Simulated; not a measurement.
Consider Li in the bcc (W type) structure (space group Im-3m, No. 229; a = 3.435 Å).

The other end (x = 1) is Rb in the bcc (W type) structure (space group Im-3m, No. 229): 91.18 Å³/atom, gap zero.

All numbers come from DFT with PBE, PAW potentials and a 420 eV plane-wave cutoff, scalar-relativistic without spin-orbit coupling.

For the base:

- Shortest interatomic distance: 2.975 Å

The change: a fraction x = 0.75 of the Li sites is given to Rb, ordered in a cell of 4 atoms (starting symmetry R-3m) and fully relaxed.

Tabulated Pauling electronegativity and covalent radius: Li 0.98, 1.28 Å; Rb 0.82, 2.20 Å.

Starting cell:

```
CELL_PARAMETERS angstrom
     -2.63828     2.63828     2.63828
     -2.63828    -7.91483     2.63828
      7.91483     2.63828     2.63828
ATOMIC_POSITIONS crystal
  Rb 0.00000 0.00000 0.00000
  Rb 0.50000 0.50000 0.00000
  Li 0.00000 0.50000 0.50000
  Rb 0.50000 0.00000 0.50000
```

Task: How does this affect the shortest interatomic distance and mixing energy?

Result: The shortest interatomic distance increases by 1.512 Å (2.975 Å → 4.487 Å); the mixing energy comes out as +0.16 eV/atom (to 0.01 eV only: unlike meshes or grids).

Each cell is one ordered arrangement of few atoms, which overstates ordering effects compared with a random alloy. Stability against distortions was not tested. All final runs are without spin polarisation.
